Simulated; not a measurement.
We consider wurtzite ZnTe (metastable phase), described by PBEsol-D3(BJ) (plane waves, PAW).

Numerical settings: plane-wave cutoff 520 eV, 12×12×6 k mesh (along the axes of the cell as run), Fermi–Dirac smearing 0.01 eV, scalar-relativistic PAW data made under PBE.

Shape and atoms are relaxed at each volume.

Pressure at four volumes; x = ln(V/26.884 Å³). One pressure is withheld.

```csv
V (Å³/atom),x,P (GPa)
25.809,-0.0408,2.47
26.884,0.0000,-0.01
27.422,0.0198,-1.05
27.959,0.0392,?
```

### Question
Pass a parabola P(x) through the three rows shown, estimate the bulk modulus and its pressure derivative near zero pressure, and predict the withheld pressure.

### Answer
Slopes between the rows: (-0.01 − (2.47))/(0.0000 − (-0.0408)) = -60.78 and (-1.05 − (-0.01))/(0.0198 − (0.0000)) = -52.53 GPa. Their difference over the span 0.0606 is c = 8.25/0.0606 = 136.1 GPa, so P(x) = 2.47 + (-60.78)(x − (-0.0408)) + 136.1 (x − (-0.0408))(x − (0.0000)). At the middle row B = −dP/dx = −[-60.78 + 136.1 × 0.0408] = 55.2 GPa, and B′ = dB/dP = 2c/B = 4.9. At x = 0.0392 the parabola gives -1.97 GPa; the run gives -1.98 GPa. The Birch–Murnaghan fit to the energies at all volumes has B0 = 55.2 GPa and B′ = 4.6.

Note: the bulk modulus comes from volumes at which shape and atoms were relaxed.

Spin–orbit coupling is not included.
